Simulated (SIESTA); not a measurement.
A working SIESTA input for Mn₃CuSe₄O₁₂ (P-1, 20 atoms in the cell) (DFT, GGA PBEsol+U, numerical atomic orbitals DZP, PseudoDojo PBEsol standard norm-conserving potentials (rewritten from UPF to PSML)):

```
# files in the folder: Mn.psml Cu.psml Se.psml O.psml (PseudoDojo PBEsol standard)
SystemName  Mn3Cu(SeO3)4
SystemLabel Mn3Cu(SeO3)4

NumberOfAtoms                20
NumberOfSpecies              4
%block ChemicalSpeciesLabel
  1 25 Mn
  2 29 Cu
  3 34 Se
  4 8 O
%endblock ChemicalSpeciesLabel
LatticeConstant              1.0 Ang
%block LatticeVectors
     5.241190000    0.000000000    0.000000000
     0.174069000    6.136592000    0.000000000
     0.114622000    0.037907000    7.877655000
%endblock LatticeVectors
AtomicCoordinatesFormat      Bohr
%block AtomicCoordinatesAndAtomicSpecies
     5.060508927    0.035816924    7.443305227  1
     0.272773462    5.834056033    7.443305227  1
     4.952206834    0.000000000    0.000000000  1
     0.164471368    5.798239109    0.000000000  2
     5.361421336    5.507416264   11.257850290  3
     5.088539256    6.160695803    3.628760164  3
    10.229073116   11.253049544   11.242517081  3
     0.220887476    0.415062523    3.644093373  3
     6.415429515    3.602960005   13.698807806  4
     4.034531077    8.065152062    1.187802648  4
     9.002340366    9.523677391    8.690207719  4
     1.447620226    2.144434676    6.196402735  4
     3.991149992    7.946454143    6.210842748  4
     6.458810600    3.721657923    8.675767707  4
     1.283780993    2.310586300    1.106075157  4
     9.166179599    9.357525767   13.780535298  4
     2.051763563    4.982619750   11.246238734  4
     8.398197028    6.685492317    3.640371720  4
     3.566803516   10.720042841   11.139352871  4
     6.883157076    0.948069225    3.747257584  4
%endblock AtomicCoordinatesAndAtomicSpecies

XC.functional                GGA
XC.authors                   PBEsol
PAO.BasisSize                DZP
PAO.EnergyShift              0.01 Ry
MeshCutoff                   350 Ry
%block kgrid.MonkhorstPack
    3   0   0  0.0
    0   3   0  0.0
    0   0   2  0.0
%endblock kgrid.MonkhorstPack
OccupationFunction           FD
ElectronicTemperature        10.0 meV
Spin                         polarized
%block DM.InitSpin
  1 +4.00
  2 +4.00
  3 +4.00
  4 +1.00
  5 +0.00
  6 +0.00
  7 +0.00
  8 +0.00
  9 +0.00
  10 +0.00
  11 +0.00
  12 +0.00
  13 +0.00
  14 +0.00
  15 +0.00
  16 +0.00
  17 +0.00
  18 +0.00
  19 +0.00
  20 +0.00
%endblock DM.InitSpin
DFTU.ProjectorGenerationMethod 2
DFTU.CutoffNorm              0.9
DFTU.FirstIteration          true
%block DFTU.proj
  Mn 1
  n=3 2
  3.90 0.00
  0.00 0.00
%endblock DFTU.proj

MaxSCFIterations             150
SCF.Mixer.Method             Pulay
SCF.Mixer.Weight             0.1
SCF.Mixer.History            6
SCF.DM.Tolerance             1.0E-04
Diag.ParallelOverK           true
WriteForces                  true
Charge.Mulliken              end
```

The run converged in 24 iterations: free energy E − TS -32570.6543 eV; top of the valence band (on the code's own zero) -4.32 eV; gap on the k-point mesh 0.07 eV; pressure 1.28 GPa; largest force (vector length) 2.399 eV/Å; size of the cell's spin moment 14.00 μB. Each of these slips is then made, one at a time:

(1)
```diff
-%endblock LatticeVectors
```

(2)
```diff
-    3   0   0  0.0
-    0   3   0  0.0
-    0   0   2  0.0
+    1   0   0  0.0
+    0   1   0  0.0
+    0   0   1  0.0
```

Question: What happens in each case?

Answer: 
(1) A section without its end line. The program stopped before any SCF iteration.

(2) A single k-point for a small cell with a narrow gap. The run converged in 26 iterations without an error; against the sound input the free energy rises by 4.7 meV/atom, the pressure goes from 1.28 to 0.61 GPa, the largest force goes from 2.399 to 2.380 eV/Å and the size of the net moment stays at 0.70 μB/atom.

The starting cell comes from a database of computed structures (which also holds hypothetical and non-ambient phases and stackings), without a prior relaxation at this level. The magnetic order is the one reached from the typed start (the Mn moments stay parallel, that of Cu turns against them); others were not searched systematically. With U or open f shells several self-consistent states can exist. Values carry the incompleteness of an atom-centred basis. In the base run, forces exceed 1 eV/Å.

Left out of this page: 4 runs of the series outside the window shown, repeating another row's setting, or not comparable.
